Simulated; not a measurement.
```
CELL_PARAMETERS angstrom
      0.00087     6.09900     6.10535
      6.09900     0.00087     6.10535
      6.09988     6.09988     0.00000
ATOMIC_POSITIONS crystal
  Ga 0.00015 0.00015 0.99985
  Ga 0.99143 0.99143 0.50857
  Ga 0.00439 0.50439 0.98534
  Ga 0.00439 0.50439 0.50589
  Ga 0.50439 0.00439 0.98534
  Ga 0.50439 0.00439 0.50589
  Ga 0.50015 0.50015 0.99985
  Ga 0.49143 0.49143 0.50857
  Sb 0.12515 0.12515 0.12445
  Sb 0.12515 0.12515 0.62525
  Sb 0.12441 0.62441 0.12559
  As 0.12494 0.62494 0.62506
  Sb 0.62441 0.12441 0.12559
  As 0.62494 0.12494 0.62506
  Sb 0.62515 0.62515 0.12445
  Sb 0.62515 0.62515 0.62525
```

The mixing enthalpy is taken against the end members in the zinc blende type, relaxed in the same cell and mesh.

Methods: PBE (plane waves to 420 eV, PAW). Scalar-relativistic, without spin–orbit coupling; with elements this heavy it can move edges by tenths of an eV. Its k-point mesh 4×4×4, Fermi–Dirac width 0.01 eV.

### Question
Give the composition and order of this alloy cell, and its volume, bond lengths, mixing enthalpy and gap.

### Answer
A 16-atom cell of Ga(As,Sb) started in the zinc blende structure, site fractions As 0.250, Sb 0.750, short-range order -0.11 in the first shell of the mixed sites (0 is random, a negative value favours unlike neighbours), space group Amm2 at the end, an ordered arrangement that its symmetry holds.
```
Item                                                                                                   Result
----------------------------------------------------------  -------------------------------------------------
volume per atom                                                                                      28.39 Å³
Ga–Sb bonds                                                      2.670 Å on average, from 2.639 to 2.708 (24)
As–Ga bonds                                                       2.561 Å on average, from 2.538 to 2.583 (8)
mixing enthalpy per site of the mixed sublattice                                                       46 meV
departure of the mean lattice parameter from Vegard's line  under 0.15 %, inside the noise of the relaxations
PBE gap over the mesh and listed points off it                                            closed or nearly so
                                                                                
```
